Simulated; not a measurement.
Input and output of a zone-centre phonon calculation for SnSe2 (P-3m1, 3 atoms in the cell).

Method: LDA (PW92), default PAW files made with PBE (plane waves).

```
SnSe2
1.0
    1.89928    -3.28966     0.00000
    1.89928     3.28966     0.00000
    0.00000     0.00000     6.12158
Sn Se
1 2
Cartesian
  0.00000   0.00000   0.00000
  1.89928   1.09655   1.53039
  1.89928  -1.09655   4.59118
```

Reference input (self-consistent single point, DFT, LDA (PW92), plane waves, default PAW files made with PBE): basis.ecutwfc = 420 eV; kpoints.mp_grid.grid = 8 8 4; hamiltonian.xc = lda; hamiltonian.pseudopotentials = {kind: paw} (the program's default PAW files); scf.occupations.method = fermi_dirac; scf.occupations.width = 0.05 eV. This run's input differs from it in these lines:

Input:
```diff
@@ -17,7 +17,8 @@
 scf:
-  occupations: { method: fermi_dirac, width: 0.05 }
-output:
-  forces: true
-  eigenvalues: true
-  stress: true
+  occupations: { method: fixed }
+  convergence: { dr2_threshold: 1.0e-11 eV }
+phonons:
+  method: dfpt
+  dielectric: true
+  rigid_motions: translations
```

The program printed (abridged):

```
SCF iter   1: F=—  HF=-16647.000382 eV  |F-HF|=—  |Δ(HF+E_count)|=         —  Δρ=5.45e-3  dr2=1.02e-2  ethr=1.77e-3  ⟨swp⟩=5.0  Hψ=8057  notcnv=0  defer=228
all-band conjugate gradients solve this SCF's bands
preconditioner: auto → Resta (q_TF=auto, 2.507 Å⁻¹)
SCF iter   2: F=—  HF=-16646.995041 eV  |F-HF|=—  |Δ(HF+E_count)|=   5.34e-3  Δρ=2.65e-3  dr2=2.50e-3  ethr=2.21e-5  ⟨swp⟩=2.0  Hψ=3978  notcnv=0  defer=234
   [... lines left out ...]
SCF iter   7: F=—  HF=-16646.994378 eV  |F-HF|=—  |Δ(HF+E_count)|=   4.99e-8  Δρ=2.36e-6  dr2=5.33e-9  ethr=3.20e-10  ⟨swp⟩=2.0  Hψ=3120  notcnv=0  defer=78
SCF iter   8: F=—  HF=-16646.994378 eV  |F-HF|=—  |Δ(HF+E_count)|=   3.51e-9  Δρ=3.35e-7  dr2=1.13e-10  ethr=1.16e-11  ⟨swp⟩=2.6  Hψ=3387  notcnv=0  defer=78
SCF iter   9: F=—  HF=-16646.994378 eV  |F-HF|=—  |Δ(HF+E_count)|=  6.55e-11  Δρ=1.43e-7  dr2=1.36e-11  ethr=1.00e-12  ⟨swp⟩=11.6  Hψ=13697  notcnv=0
SCF iter  10: F=-16646.994378 eV  HF=-16646.994378 eV  |F-HF|=3.64e-12  |Δ(HF+E_count)|=  2.55e-11  Δρ=3.64e-8  dr2=1.19e-12  ethr=1.00e-12  ⟨swp⟩=5.7  Hψ=9670  notcnv=0
SCF 1 converged in 10 iterations: F = -16646.994378 eV  dr2 = 1.19e-12
DFPT response loops at Γ: preconditioner auto → Resta (q_TF=auto, 2.507 Å⁻¹)  ε∞=9.3 (no band partly filled) …
── the response to a field inside a basis, on 14×14×8 k-points: an SCF that follows is theirs, and a resumed run solves both again ──
Crystal: 3 atoms, lattice volume = 76.495 Å³
Bands: 24, of which v1, the nominal top of the filled ones, is band 23 counted from 1 (22 counted from 0)
k-points: 420 of 1568 (irreducible under 4 space group operations)
Initial density: handed on by an earlier stage of this run
Initial wavefunctions: pseudopotential atomic-orbital guess (no wavefunctions were taken with the density)
   [... lines left out ...]
WARN: field response: inside a basis, on 14×14×8 points, no mesh in reach settles it …
WARN: field response: ε∞ stands inside a basis, on 14×14×8 points …
Free energy (F): -16646.994378 eV
Fermi energy:    7.948172 eV
   [... lines left out ...]
        158.03      1             8.8937
        187.78      1             0.0000
        213.73      1             8.8937
        252.00      1             1.2731
  optical modes at Γ + LO–TO along q̂ = [0.0000, 0.0000, 1.0000]:
      ω (cm⁻¹)  modes    IR ((D/Å)²/amu)
        127.44      2             0.0000
        158.03      2            17.7874
        187.78      1             0.0000
        259.11      1             1.2731
```

The run took 17 iterations over two self-consistent calculations, the second for the field response on the denser mesh.

Summary of the result:
- Free energy E − TS (on the zero of these files): -16646.9944 eV
- Top of the valence band (on the code's own zero): 7.95 eV
- Gap on the k-point mesh: 0.69 eV
- Zone-centre frequencies (cm⁻¹; negative means imaginary): 0, 0, 0, 127, 127, 158, 158, 188, 252
- ε∞, solved on 14×14×8 k-points, with an estimated mesh error of 0.07 (xx, yy, zz): 12.0, 12.0, 9.77
- Born charges at this mesh (mean of the diagonal, e): Sn 4.05, Se -2.03, Se -2.03

The starting cell has typed, rounded lattice constants, without a prior relaxation at this level. The Se atoms were held at the ideal heights of a quarter and three quarters of the cell, where each feels a force of about 0.50 eV/Å along z, so these are not the frequencies of the relaxed crystal. Its lattice was rescaled by up to half a per cent. The frequencies listed for the zone centre hold no LO-TO term.

Cost on one core of a shared machine: roughly 6 min.
